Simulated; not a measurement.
System: Li vacancy in Li2Se (Fm-3m) (charge state -1). These are PBE, PAW (plane waves to 420 eV) values and carry that method's errors.

Settings: 96 host sites, the relaxed PBE lattice, the Γ point alone, smearing 0.01 eV, spin-restricted, no image-charge correction. No zero-point or tunnelling terms. The charge state is imposed; whether it is stable for some Fermi level was not computed. Forms of the defect that were not tried may lie lower.

Barriers: single points on a 2×2×2 k-point mesh shifted by half a step at the bands' geometries.

Relaxed starting cell (atoms counted from 1):

```yaml
crystal:
  lattice:
    - [12.01129, 0.00000, 0.00000]
    - [0.00000, 12.01129, 0.00000]
    - [0.00000, 0.00000, 12.01129]
  atoms:
    - { symbol: Li, position: [0.12459, 0.12485, 0.87481] }
    - { symbol: Li, position: [0.12463, 0.62462, 0.37492] }
    - { symbol: Li, position: [0.12466, 0.62486, 0.87495] }
    - { symbol: Li, position: [0.62435, 0.12478, 0.37486] }
    - { symbol: Li, position: [0.62461, 0.12487, 0.87483] }
    - { symbol: Li, position: [0.62464, 0.62481, 0.37489] }
    - { symbol: Li, position: [0.62462, 0.62483, 0.87488] }
    - { symbol: Li, position: [0.12449, 0.35963, 0.37490] }
    - { symbol: Li, position: [0.12456, 0.37433, 0.87495] }
    - { symbol: Li, position: [0.12471, 0.88965, 0.37491] }
    - { symbol: Li, position: [0.12465, 0.87533, 0.87495] }
    - { symbol: Li, position: [0.62467, 0.37428, 0.37482] }
    - { symbol: Li, position: [0.62458, 0.37497, 0.87482] }
    - { symbol: Li, position: [0.62453, 0.87535, 0.37487] }
    - { symbol: Li, position: [0.62462, 0.87465, 0.87484] }
    - { symbol: Se, position: [0.00002, 0.00017, 0.00072] }
    - { symbol: Se, position: [0.99389, 0.99406, 0.50545] }
    - { symbol: Se, position: [0.99911, 0.50114, 0.99865] }
    - { symbol: Se, position: [0.99988, 0.49901, 0.49958] }
    - { symbol: Se, position: [0.50093, 0.99933, 0.99855] }
    - { symbol: Se, position: [0.49865, 0.00016, 0.49955] }
    - { symbol: Se, position: [0.49964, 0.49983, 0.99986] }
    - { symbol: Se, position: [0.50089, 0.50102, 0.50037] }
    - { symbol: Li, position: [0.12169, 0.37472, 0.12504] }
    - { symbol: Li, position: [0.12730, 0.37472, 0.62491] }
    - { symbol: Li, position: [0.12777, 0.87508, 0.12511] }
    - { symbol: Li, position: [0.12164, 0.87485, 0.62482] }
    - { symbol: Li, position: [0.62346, 0.37427, 0.12540] }
    - { symbol: Li, position: [0.62572, 0.37421, 0.62427] }
    - { symbol: Li, position: [0.62580, 0.87536, 0.12542] }
    - { symbol: Li, position: [0.62333, 0.87539, 0.62430] }
    - { symbol: Li, position: [0.12468, 0.12481, 0.13985] }
    - { symbol: Li, position: [0.12436, 0.12469, 0.60975] }
    - { symbol: Li, position: [0.12473, 0.62488, 0.12541] }
    - { symbol: Li, position: [0.12456, 0.62476, 0.62449] }
    - { symbol: Li, position: [0.62461, 0.12484, 0.12533] }
    - { symbol: Li, position: [0.62451, 0.12479, 0.62433] }
    - { symbol: Li, position: [0.62463, 0.62480, 0.12476] }
    - { symbol: Li, position: [0.62463, 0.62480, 0.62497] }
    - { symbol: Se, position: [0.99392, 0.25534, 0.24418] }
    - { symbol: Se, position: [0.99986, 0.24949, 0.74909] }
    - { symbol: Se, position: [0.00007, 0.75065, 0.25024] }
    - { symbol: Se, position: [0.99909, 0.74855, 0.75124] }
    - { symbol: Se, position: [0.49878, 0.24950, 0.25018] }
    - { symbol: Se, position: [0.50082, 0.25034, 0.75112] }
    - { symbol: Se, position: [0.50090, 0.74851, 0.24940] }
    - { symbol: Se, position: [0.49961, 0.74976, 0.74987] }
    - { symbol: Li, position: [0.37457, 0.12205, 0.12484] }
    - { symbol: Li, position: [0.37436, 0.12773, 0.62481] }
    - { symbol: Li, position: [0.37409, 0.62366, 0.12548] }
    - { symbol: Li, position: [0.37405, 0.62590, 0.62433] }
    - { symbol: Li, position: [0.87467, 0.12763, 0.12487] }
    - { symbol: Li, position: [0.87469, 0.12188, 0.62474] }
    - { symbol: Li, position: [0.87523, 0.62601, 0.12550] }
    - { symbol: Li, position: [0.87513, 0.62371, 0.62438] }
    - { symbol: Li, position: [0.37351, 0.37379, 0.12591] }
    - { symbol: Li, position: [0.37599, 0.37628, 0.62634] }
    - { symbol: Li, position: [0.37622, 0.87346, 0.12349] }
    - { symbol: Li, position: [0.37344, 0.87584, 0.62387] }
    - { symbol: Li, position: [0.87318, 0.37627, 0.12341] }
    - { symbol: Li, position: [0.87558, 0.37374, 0.62379] }
    - { symbol: Li, position: [0.87577, 0.87587, 0.12593] }
    - { symbol: Li, position: [0.87311, 0.87333, 0.62638] }
    - { symbol: Se, position: [0.25544, 0.99428, 0.24432] }
    - { symbol: Se, position: [0.24921, 0.00016, 0.74906] }
    - { symbol: Se, position: [0.24927, 0.49893, 0.25026] }
    - { symbol: Se, position: [0.25009, 0.50106, 0.75120] }
    - { symbol: Se, position: [0.75036, 0.00015, 0.25020] }
    - { symbol: Se, position: [0.74830, 0.99931, 0.75114] }
    - { symbol: Se, position: [0.74840, 0.50109, 0.24939] }
    - { symbol: Se, position: [0.74957, 0.49984, 0.74988] }
    - { symbol: Li, position: [0.37449, 0.37454, 0.37781] }
    - { symbol: Li, position: [0.37403, 0.37424, 0.87606] }
    - { symbol: Li, position: [0.37448, 0.87475, 0.37209] }
    - { symbol: Li, position: [0.37410, 0.87542, 0.87370] }
    - { symbol: Li, position: [0.87482, 0.37466, 0.37197] }
    - { symbol: Li, position: [0.87516, 0.37436, 0.87372] }
    - { symbol: Li, position: [0.87467, 0.87485, 0.37767] }
    - { symbol: Li, position: [0.87517, 0.87543, 0.87610] }
    - { symbol: Li, position: [0.35954, 0.12499, 0.37501] }
    - { symbol: Li, position: [0.37408, 0.12482, 0.87485] }
    - { symbol: Li, position: [0.37413, 0.62469, 0.37489] }
    - { symbol: Li, position: [0.37475, 0.62481, 0.87491] }
    - { symbol: Li, position: [0.88928, 0.12474, 0.37483] }
    - { symbol: Li, position: [0.87510, 0.12483, 0.87488] }
    - { symbol: Li, position: [0.87514, 0.62486, 0.37492] }
    - { symbol: Li, position: [0.87446, 0.62483, 0.87494] }
    - { symbol: Se, position: [0.24924, 0.24950, 0.00066] }
    - { symbol: Se, position: [0.25508, 0.25549, 0.50563] }
    - { symbol: Se, position: [0.25022, 0.74860, 0.99866] }
    - { symbol: Se, position: [0.24923, 0.75051, 0.49960] }
    - { symbol: Se, position: [0.74834, 0.25037, 0.99857] }
    - { symbol: Se, position: [0.75037, 0.24940, 0.49948] }
    - { symbol: Se, position: [0.74961, 0.74981, 0.99990] }
    - { symbol: Se, position: [0.74831, 0.74859, 0.50039] }
```
Cell charge -1.

End state 1 differs by these moves (Å; atoms that move under 0.08 Å are left out):

| atom | element | Δx | Δy | Δz |
|---|---|---|---|---|
| 1 | Li | 0.00 | 0.00 | -0.18 |
| 8 | Li | 0.04 | 0.18 | 0.00 |
| 10 | Li | -0.03 | -0.18 | 0.00 |
| 17 | Se | 0.00 | 0.00 | -0.14 |
| 25 | Li | -0.03 | -0.18 | 0.00 |
| 27 | Li | 0.04 | 0.18 | 0.00 |
| 32 | Li | 0.00 | 0.00 | -0.18 |
| 33 | Li | 0.00 | 0.00 | -2.64 |
| 40 | Se | 0.07 | -0.07 | 0.08 |
| 41 | Se | -0.07 | 0.07 | 0.08 |
| 49 | Li | -0.18 | -0.04 | 0.00 |
| 53 | Li | 0.18 | 0.04 | 0.00 |
| 64 | Se | -0.07 | 0.07 | 0.08 |
| 65 | Se | 0.07 | -0.07 | 0.08 |
| 80 | Li | 0.18 | 0.03 | 0.00 |
| 84 | Li | -0.18 | -0.03 | 0.00 |
| 89 | Se | 0.00 | 0.00 | -0.13 |

Question: What is the computed forward and backward barriers to end state 1 (PBE, PAW)?

Answer: forward 0.30 eV, backward 0.30 eV; at the saddle point atom 33 has neighbours 2 Se at 2.37 Å. The program found a first-order saddle point.
